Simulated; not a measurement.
Consider GaAs in the wurtzite structure (space group P6_3mc, No. 186; a = 3.988 Å, c = 6.576 Å; a cell from a computed database, its experimental status unchecked).

Computed with PBEsol (PAW, no SOC).

Before the change:

The band gap is 0.43 eV and the gap character is direct at Γ.

Perturbation: full substitution As → P; the structure is relaxed again.

Tabulated Pauling electronegativity and covalent radius: As 2.18, 1.19 Å; P 2.19, 1.07 Å.

**Question.** Predict the new band gap and gap character.

**Answer.** The band gap rises by 0.86 eV, from 0.43 eV to 1.29 eV; the gap character stays direct at Γ.

No phonon test of stability was made. For GaP in this form, whether it has been made was not checked. This is not the structure that GaP has at room temperature and ambient pressure. This is not the structure that GaAs has at room temperature and ambient pressure.
